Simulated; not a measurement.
Consider MoS2 (space group P6_3/mmc, No. 194; a = 3.109 Å, c = 11.709 Å; layered, stacked along the Cartesian z axis). Axes: x lies along a and z along c of the hexagonal cell.

Method: PBEsol-D3(BJ), PAW, cutoff 420 eV, no SOC.

The change: the cell is stretched by 0.60 % along z with no lateral relaxation; the atoms relax in the strained cell.

Question: Predict the stress tensor and what it implies for the stiffness.

Answer: Stress of the strained cell less that of the base (GPa, compression positive):
```
  -0.10    0.00    0.00
   0.00   -0.10    0.00
   0.00    0.00   -0.56
```

Then −Δσ_ii/ε with ε = 0.0060 gives relaxed-ion elastic constants: C33 ≈ 93 GPa.

No phonon test of stability was made.
